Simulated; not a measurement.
**GaSe, response to strain**

Take GaSe in the beta-GaS type structure (space group P6_3/mmc, No. 194; a = 3.7694 Å, c = 15.9642 Å; layered, stacked along the Cartesian z axis) as the base. Axes: x lies along a and z along c of the hexagonal cell.

Strains are applied to the cell and any free atomic positions relax; under biaxial strain the out-of-plane vector relaxes too.

Levels (PAW, earlier PAW set): PBE-D3(BJ) (420 eV, no spin-orbit coupling); r2SCAN+rVV10 (500 eV, without spin-orbit coupling).

The base cell above is that of PBE-D3(BJ); each level relaxes its own structures.

```csv
case,"band gap, PBE-D3(BJ)","band gap, r2SCAN+rVV10"
"biaxial strain +1.47 %, plane normal [001], relaxed out of plane",0.54 eV,1.11 eV
"biaxial strain +4.43 %, plane normal [001], relaxed out of plane",zero,0.46 eV
"biaxial strain +4.59 %, plane normal [001], relaxed out of plane",zero,0.43 eV
```

PBE-D3(BJ) lies below r2SCAN+rVV10 in every row, by 0.43 eV to 0.57 eV. Near ties aside, they put the cases in the same order.

No phonon test of stability was made. The final runs are not spin-polarised. Gaps under 0.05 eV, about the width of the smearing, are given as zero. The zero or small gap of GaSe under biaxial strain +4.59 %, plane normal [001], relaxed out of plane and GaSe under biaxial strain +4.43 %, plane normal [001], relaxed out of plane can change with the level of theory.
